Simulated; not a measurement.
Take KMgF$_{3}$ in the cubic perovskite structure (space group Pm-3m, No. 221; a = 3.991 Å) as the base. Axes: x, y, z lie along the cube axes.

It is then changed as follows: compressive biaxial strain of 2.53 % in the plane normal to [110], as in epitaxy on a mismatched substrate; the out-of-plane cell vector and the atoms relax.

Levels (PAW): PBEsol (420 eV, no spin-orbit coupling); HSE06 (420 eV, no spin-orbit coupling).

The geometry is relaxed with PBEsol.

```
Item              Result
---------------  -------
PBEsol band gap  7.35 eV
```

**Question.** How does going to HSE06 change the band gap?

**Answer.** The band gap goes up by 2.45 eV (7.35 eV → 9.80 eV).

Single points use the geometry relaxed with PBEsol. The hybrid gap comes from the SCF mesh plus the semilocal run's edge points and a few special points and is an upper bound. Stability against distortions was not tested.
